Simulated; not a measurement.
Input:

```xyz
2
Lattice="0.0000 3.0508 3.0508 3.0508 0.0000 3.0508 3.0508 3.0508 0.0000" Properties=species:S:1:pos:R:3 pbc="T T T"
Se     0.0000     0.0000     0.0000
Pb     3.0508     3.0508     3.0508
```

No spin polarisation.

The values are results of an electronic-structure code, PBEsol, PAW, cutoff 420 eV, without spin-orbit coupling, earlier PAW set, not measurements. Γ-centred 9×9×9 mesh, Fermi–Dirac width 0.05 eV.

Task: Predict the band gap and electron mass.

Result: 
```json
{
  "band_gap": "0.17 eV",
  "electron_mass": "0.069 mₑ along k, 0.12 mₑ across (at L)"
}
```

Spin-orbit coupling, missing from the scalar runs, can matter with Pb. Effective masses come from finite differences of ±0.01 Å⁻¹. Along k means along the line from Γ to the band edge. Whether these cells are dynamically stable was not tested. The cell was made from PbS by this change: S → Se. PbSe is a narrow-gap semiconductor in reality too, but the computed size of its gap depends on the functional and on spin-orbit coupling.
